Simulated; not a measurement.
A structure of (Ru,Ta) alloy cell RuTa (hexagonal close-packed start) off equilibrium:

```xyz
16
Lattice="0.0000 -5.3554 -4.5124 0.0000 5.3554 -4.5124 5.3603 0.0000 4.5124" Properties=species:S:1:pos:R:3 pbc="T T T"
Ta     1.2909    -0.5146    -3.3843
Ru     5.3062     1.8352     1.1281
Ru     5.3062    -3.5201     1.1281
Ru     4.0744    -0.8425     1.1281
Ta     2.7293     2.1631    -3.3843
Ta     2.7293    -3.1922    -3.3843
Ta     1.2909     4.8408    -3.3843
Ru     4.0744    -0.8425    -3.3843
Ru     2.6260    -1.8352    -1.1281
Ru     1.3942     0.8425    -1.1281
Ru     1.3942     0.8425    -5.6405
Ta     0.0492     3.1922    -5.6405
Ta     3.9711     0.5146    -1.1281
Ta     3.9711    -4.8408    -1.1281
Ru     2.6260     3.5201    -1.1281
Ta     0.0492    -2.1631    -5.6405
```

These are r2SCAN (plane waves to 500 eV, PAW) values and carry that method's errors. Scalar-relativistic, without spin–orbit coupling; the runs are not spin-polarised. Its k-point mesh 6×6×6, Fermi–Dirac width 0.05 eV.

### Question
What forces act on the atoms (eV/Å, in the order given), and what is the pressure?

### Answer
```tsv
atom	Fx	Fy	Fz
Ta1	-0.184	-0.460	0.000
Ru2	-0.563	-0.258	0.000
Ru3	-0.563	-0.258	0.000
Ru4	0.563	-0.258	0.000
Ta5	0.184	-0.460	0.000
Ta6	0.184	-0.460	0.000
Ta7	-0.184	-0.460	0.000
Ru8	0.563	-0.258	0.000
Ru9	-0.563	0.258	0.000
Ru10	0.563	0.258	0.000
Ru11	0.563	0.258	0.000
Ta12	0.184	0.460	0.000
Ta13	-0.184	0.460	0.000
Ta14	-0.184	0.460	0.000
Ru15	-0.563	0.258	0.000
Ta16	0.184	0.460	0.000
```

Pressure: -3.63 GPa.
